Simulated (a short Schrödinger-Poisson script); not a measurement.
Stack: symmetric double-gate stack, ZrO2 on p-type GaAs, at 300 K.

```tsv
layer	material	thickness (nm)	Na (cm⁻³)
1	ZrO2	6.7	-
2	GaAs	3	9e15
3	ZrO2	6.7	-
```

Constants are typed, rounded textbook-type inputs, not results; the design itself was drawn at random and stands for no fabricated device. ZrO2: permittivity 25, conduction-band edge (eV) 1.47, gap (eV) 5.7, electron mass (mₑ) 0.3. GaAs: permittivity 12.9, conduction-band edge (eV) 0, gap (eV) 1.424, Nv at 300 K (cm⁻³) 9e18.

Channel valleys (confinement mass, in-plane density-of-states mass, number): Γ 0.067, 0.067, 1. At the gates, both at one voltage, the conduction-band edge of layer 1 lies 2.07 eV − eVg above the Fermi level of the channel. Gaps are held at their typed values at every temperature. Mesh 0.03 nm at interfaces.

Solved with a short Schrödinger-Poisson script written for these runs: 1D Poisson equation in equilibrium, electrons classical, Boltzmann, parabolic valleys, classical holes, full ionisation, no traps, pinning or gate leakage.

The same stack at other levels of the model or other numerical settings:

```
run                                                                  sheet density of all electrons at Vg = 1.3 V (cm⁻²)  capacitance of both gates at Vg = 1.3 V (μF/cm²)  gate voltage at 1e11 electrons/cm² (V)  rough cost against the base
-------------------------------------------------------------------  ---------------------------------------------------  ------------------------------------------------  --------------------------------------  ---------------------------
base                                                                                                             2.17e13                                              6.03                                    0.60                      about 1
electrons treated as classical, Fermi-Dirac                                                                      7.85e12                                              2.33                                    0.60                            4
electrons treated as quantum, Hartree                                                                            1.23e12                                              2.17                                    1.18                            6
electrons treated as quantum, Hartree plus LDA exchange-correlation                                              1.54e12                                              2.42                                    1.17                            9
mesh six times as coarse                                                                                         2.12e13                                              5.88                                    0.60                      about 1
```

The classical rows ignore confinement, and Boltzmann statistics overrate the density once the band edge passes the Fermi level.

Above a few 1e12 electrons/cm² a light Γ valley is non-parabolic and upper valleys begin to fill, which the model leaves out.
